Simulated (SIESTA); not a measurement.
## Several settings converged on MoSi2 (I4mm, 3 atoms in the cell)

```yaml
crystal:
  lattice:
    - [-1.59698, 1.59698, 3.90537]
    - [1.59698, -1.59698, 3.90537]
    - [1.59698, 1.59698, -3.90537]
  atoms:
    - { symbol: Si, position: [0.67140, 0.67140, 0.00000] }
    - { symbol: Si, position: [0.33500, 0.33500, 0.00000] }
    - { symbol: Mo, position: [0.00000, 0.00000, 0.00000] }
```

Base method: GGA PBE, numerical atomic orbitals DZP, PseudoDojo PBE standard norm-conserving potentials (rewritten from UPF to PSML) run with SIESTA.

Base settings: XC.functional = GGA; XC.authors = PBE; potentials = PseudoDojo PBE standard; PAO.BasisSize = DZP; PAO.EnergyShift = 0.005 Ry; MeshCutoff = 400 Ry; kgrid.MonkhorstPack = 7 7 7; OccupationFunction = MP; OccupationMPOrder = 0; ElectronicTemperature = 1160.45 K.

Core times come from one kind of shared machine, to one figure; runs under 30 s give none. Their scatter is as large as the differences between neighbouring meshes: some coarser meshes took longer than finer ones.

**The k-point mesh**

The second cell is the first with its lattice scaled by 0.98.

Only quantities that move along the ladder and can be compared are tabulated.

```csv
kgrid.MonkhorstPack,free energy less the last step's (meV/atom),energy of the compressed cell less the first (meV/atom),pressure (GPa),largest difference of a force vector from the last step's (eV/Å),core time / last (rough)
2 2 2,91.89,79.41,8.39,0.373,0.5
4 4 4,11.32,63.77,5.76,0.209,0.5
6 6 6,-2.95,62.86,5.49,0.048,1
7 7 7,-1.26,63.32,5.58,0.010,0.8
9 9 9,0.00,63.50,5.61,0.000,1
```

Coarsest kgrid.MonkhorstPack that holds the forces within 0.02 eV/Å: not settled: the last two steps still differ by 0.010 eV/Å, about half the tolerance, so the ladder does not show it.

Coarsest kgrid.MonkhorstPack that holds the pressure within 0.1 GPa of the last step, with all finer ones: 7 7 7; the step before is off by 0.12 GPa.

Coarsest kgrid.MonkhorstPack that holds the energy of the compressed cell less the first within 2 meV/atom of the last step, with all finer ones: 4 4 4; the step before is off by 16 meV/atom.

**The k-point mesh at a smearing width of 0.02 eV**

In this ladder: ElectronicTemperature = 232.09 K.

Only quantities that move along the ladder and can be compared are tabulated.

| kgrid.MonkhorstPack | free energy less the last step's (meV/atom) | largest difference of a force vector from the last step's (eV/Å) | core time / last (rough) |
|---|---|---|---|
| 5 5 5 | 3.73 | 0.049 | 0.4 |
| 7 7 7 | -0.62 | 0.022 | 0.6 |
| 11 11 11 | 0.48 | 0.015 | 1 |
| 13 13 13 | 0.00 | 0.000 | 1 |

Coarsest kgrid.MonkhorstPack that holds the free energy within 1 meV/atom of the last step, with all finer ones: 7 7 7; the step before is off by 3.7 meV/atom.

Coarsest kgrid.MonkhorstPack that holds the forces within 0.02 eV/Å: not settled: the last two steps still differ by 0.015 eV/Å, over half the tolerance, so the ladder does not show it.

**The k-point mesh at a smearing width of 0.3 eV**

In this ladder: ElectronicTemperature = 3481.36 K.

Only quantities that move along the ladder and can be compared are tabulated.

| kgrid.MonkhorstPack | free energy less the last step's (meV/atom) | largest difference of a force vector from the last step's (eV/Å) | core time / last (rough) |
|---|---|---|---|
| 5 5 5 | 2.73 | 0.034 | 0.6 |
| 7 7 7 | -0.52 | 0.013 | 0.4 |
| 11 11 11 | 0.02 | 0.001 | 1 |
| 13 13 13 | 0.00 | 0.000 | 1 |

Coarsest kgrid.MonkhorstPack that holds the free energy within 2 meV/atom of the last step, with all finer ones: 7 7 7; the step before is off by 2.7 meV/atom.

Coarsest kgrid.MonkhorstPack that holds the forces within 0.01 eV/Å of the last step, with all finer ones: 11 11 11; the step before is off by 0.013 eV/Å.

On the base run: the starting cell has typed, rounded lattice constants, without a prior relaxation at this level. Its lattice was rescaled by up to half a per cent. One atom was moved a little off its site on purpose. Spin polarisation is off. Values carry the incompleteness of an atom-centred basis. In the base run, with a pressure of about 6 GPa the cell is away from its equilibrium volume at this level.
